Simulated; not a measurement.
Consider AgCl in the rock salt structure (space group Fm-3m, No. 225; a = 5.6115 Å). Axes: x, y, z lie along the cube axes.

The values are results of PBE (PAW; 420 eV plane waves; scalar-relativistic without spin-orbit coupling), not measurements.

Base values:

| Property | Value |
|---|---|
| Electron mass | 0.27 mₑ (at Γ) |
| Valley order | Γ 0.92 eV |

Now apply this change: the cell is compressed by 3.00 % along z with no lateral relaxation; the atoms relax in the strained cell.

Problem. Estimate the effect on the electron mass.

Solution. The electron mass changes from 0.27 mₑ (at Γ) to 0.25 mₑ along z, 0.28 mₑ across (at Γ).

Problem. What happens to the energy relative to the base?

Solution. The energy goes up by 3.8 meV/atom.

Problem. Predict the new valley order.

Solution. The valley order (the lowest conduction-band minima on the path, energy above the VBM, named in the base's zone) changes from Γ 0.92 eV to Γ 0.83 eV; X along [001] 2.28 eV; X along [100] 2.31 eV.

The levels and masses belong to the bands next to the band gap. Effective masses come from finite differences of ±0.01 Å⁻¹. Whether these cells are dynamically stable was not tested.
